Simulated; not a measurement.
**PbTe: response to strain**

Take PbTe in the rock salt structure (space group Fm-3m, No. 225; a = 6.442 Å) as the base. Axes: x, y, z lie along the cube axes.

Strains are applied to the cell and any free atomic positions relax; under biaxial strain the out-of-plane vector relaxes too.

Method: plane-wave PAW DFT at the PBEsol level (unnamed code 420 eV), spin-orbit coupling left out.

Candidates:
(a) biaxial strain +1.67 %, plane normal [111], relaxed out of plane
(b) biaxial strain +0.83 %, plane normal [111], relaxed out of plane
(c) biaxial strain +0.42 %, plane normal [111], relaxed out of plane
(d) biaxial strain +2.08 %, plane normal [111], relaxed out of plane
(e) biaxial strain −1.25 %, plane normal [111], relaxed out of plane

**Question.** Order them by out-of-plane strain, lowest first.

**Answer.** (d) biaxial strain +2.08 %, plane normal [111], relaxed out of plane (-2.24 %), (a) biaxial strain +1.67 %, plane normal [111], relaxed out of plane (-1.79 %), (b) biaxial strain +0.83 %, plane normal [111], relaxed out of plane (-0.88 %), (c) biaxial strain +0.42 %, plane normal [111], relaxed out of plane (-0.44 %), (e) biaxial strain −1.25 %, plane normal [111], relaxed out of plane (+1.36 %)

No phonon test of stability was made.
